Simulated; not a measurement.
# One structure in several materials: (11-20) film, 7 layers, bare

Method: PBE (plane waves to 420 eV, PAW).

Model cells with vacuum, each cut from its own PBE crystal and relaxed in the symmetry of the start; in-plane lattice held, smallest surface cell. Spin was allowed only where a name says so.

Spin-orbit coupling is left out.

```tsv
material	gap (eV)
BN (wurtzite, the less common polytype)	?
ZnO (wurtzite)	1.18
SiC (wurtzite, 2H)	1.46
AlN (wurtzite)	?
GaN (wurtzite)	1.67
```

**Question.** Some entries are withheld; supply them.

**Answer.** 
- BN (wurtzite, the less common polytype), gap (eV): 3.83
- AlN (wurtzite), gap (eV): 2.97
